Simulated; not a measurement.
# Carrier properties of InP (Imm2)

Input:

```yaml
crystal:
  lattice:
    - [0.09549, 3.03578, 2.82640]
    - [3.03578, 0.09549, 2.82640]
    - [3.13127, 3.13127, 0.00000]
  atoms:
    - { symbol: In, position: [0.00535, 0.00535, 0.99465] }
    - { symbol: P, position: [0.24465, 0.24465, 0.25535] }
```

These are PBE with spin-orbit coupling, rigid bands (plane waves, PAW) values and carry that method's errors. Condition of this run: uniaxial stress along [110] of -5 GPa (compression positive) (the target of the relaxation). How the cell was made: cell and atoms relaxed with PBEsol, then loaded as said.

```json
{
 "band_gap": "0.33 eV",
 "hole conductivity mass (300 K, dilute)": "0.49 (x), 0.49 (y), 0.27 (z) mₑ",
 "effective density of states N_v (300 K)": "6.6e18 cm⁻³",
 "density_of_states_mass_holes": "0.41 mₑ",
 "Seebeck coefficient, p-type 1e19 cm⁻³, 300 K": "239 μV/K",
 "best p-type power factor at 300 K for τ = 10 fs (best axis; densities from 1e16 to 1e21 cm⁻³ tried, whether or not they can be reached)": "10.5 μW/(cm·K²) at 3e20 cm⁻³"
}
```

Rigid bands; masses and Seebeck coefficients take one relaxation time τ for all states and one kind of carrier; polarons and phonon drag are left out. Geometry: cell and atoms relaxed with PBEsol.
